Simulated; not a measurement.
Gap of zinc blende ZnS, (111) cell, strained to BeTe (held in plane at the lattice of BeTe), on one geometry relaxed at PBE.

Levels used, each named beside its values: r2SCAN (plane waves to 500 eV, PAW); HSE06 (plane waves to 420 eV, PAW). Geometries and values that name no level are of the first. Spin–orbit coupling is left out. Its k-point mesh 9×9×4, Fermi–Dirac width 0.01 eV. HSE06 ran on meshes of its own (6×6×2); its edges and gaps are taken over the mesh and over extra points off it, mostly where PBE has its edges.

```json
[
 {"level": "r2SCAN", "gap (eV)": "___"},
 {"level": "HSE06", "gap (eV)": "2.74"}
]
```

**Question.** What belongs in the gaps?

**Answer.** 
- r2SCAN, gap (eV): 2.10
